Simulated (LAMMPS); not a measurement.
Atomistic model of a symmetric tilt boundary about [111] in Al (fcc), boundary plane (21-3) of one grain on (12-3) of the other.

Level of theory: classical force field (static), pair style eam/alloy, file AlCu.eam.alloy (LAMMPS).

```json
{
  "boundary energy (lowest found)": "0.399 J/m²",
  "excess_volume": "0.29 Å",
  "Σ": "21",
  "rotation_about_the_axis": "21.79 °",
  "disorientation (full cubic symmetry)": "21.79 °",
  "largest_excess_energy_of_an_atom": "0.15 eV",
  "lattice constant at 0 K": "4.050 Å",
  "cost": "around 60 core-seconds (rough)"
}
```

Potential: file AlCu.eam.alloy of the LAMMPS distribution; its header cites Cai and Ye, Phys Rev B, 54, 8398-8410 (1996).
